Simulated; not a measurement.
# ZnSiP2: response to strain

The reference is ZnSiP₂ in the chalcopyrite structure (space group I-42d, No. 122).

```
ZnSiP2
1.0
   -2.65320     2.65320     5.18990
    2.65320    -2.65320     5.18990
    2.65320     2.65320    -5.18990
Zn Si P
2 2 4
Direct
  0.00000   0.00000   0.00000
  0.75000   0.25000   0.50000
  0.50000   0.50000   0.00000
  0.25000   0.75000   0.50000
  0.87500   0.86208   0.48708
  0.13792   0.62500   0.01292
  0.37500   0.38792   0.51292
  0.61208   0.12500   0.98708
```

Cartesian axes are those of the cell as printed.

Strains are applied to the cell and any free atomic positions relax.

Computed with DFT with LDA, PAW potentials and a 420 eV plane-wave cutoff, spin-orbit coupling left out.

Candidates:
(a) uniaxial strain ε_xx = +1.50 %
(b) uniaxial strain ε_xx = +3.00 %
(c) uniaxial strain ε_xx = +2.25 %
(d) uniaxial strain ε_xx = +0.75 %

Notes on the quantities. energy relative to the base: free energy F.

### Question
Order them by energy relative to the base, highest first.

### Answer
(b) uniaxial strain ε_xx = +3.00 % (+7.6 meV/atom), (c) uniaxial strain ε_xx = +2.25 % (+4.3 meV/atom), (a) uniaxial strain ε_xx = +1.50 % (+1.9 meV/atom), (d) uniaxial strain ε_xx = +0.75 % (+0.5 meV/atom)

Whether these cells are dynamically stable was not tested.
